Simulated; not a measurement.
Consider PtSe$_{2}$ in the CdI2 type structure (space group P-3m1, No. 164; a = 3.739 Å, c = 4.635 Å; layered; relaxed with 0.1 eV smearing). Axes: x lies along a and z along c of the hexagonal cell.

Calculations: DFT with PBEsol-D3(BJ), PAW potentials and a 420 eV plane-wave cutoff, spin-orbit coupling left out.

One thing is altered: biaxial strain −3.00 %, plane normal [001], relaxed out of plane (Cartesian); in-plane vectors clamped, the third vector and the atoms free.

What does the calculation give for the in-plane stress and ratio −ε⊥/ε∥ after the change?

The mean in-plane stress (compression positive) comes out as +6.6 GPa; the ratio −ε⊥/ε∥ is 1.37.

No phonon test of stability was made. All final runs are without spin polarisation.
